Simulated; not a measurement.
The cell is built on a prototype and need not be the phase stable at ambient conditions.

By PBEsol, the system below comes out a metal.

A figure of merit of an interconnect metal is its ballistic conductance per area.

Consider the following.

```xyz
3
Lattice="2.8329 0.0000 0.0000 0.0000 2.8329 0.0000 1.4165 -1.4165 2.9486" Properties=species:S:1:pos:R:3 pbc="T T T"
Cr     0.0000     0.0000     0.0000
B      2.8329     0.0000     2.1056
B      1.4165     1.4165     0.8430
```

Space group of this cell: I4/mmm. The cell was relaxed by PBE-D3(BJ).

Signs of the converged moments (0: under 0.4 μB), in the order of the atoms: 0 0 0.

The current flows along the normal of the first two printed cell vectors. No spin-orbit coupling; the value is a mean over 0.1 eV about the Fermi level. The run is spin-polarised; it started with a moment on Cr and converged to a non-magnetic state, which was not compared with other magnetic orders.

Q: Give the ballistic conductance per area that PBEsol yields.

A: 1.9 × 10¹⁵ S/m² for both spins.
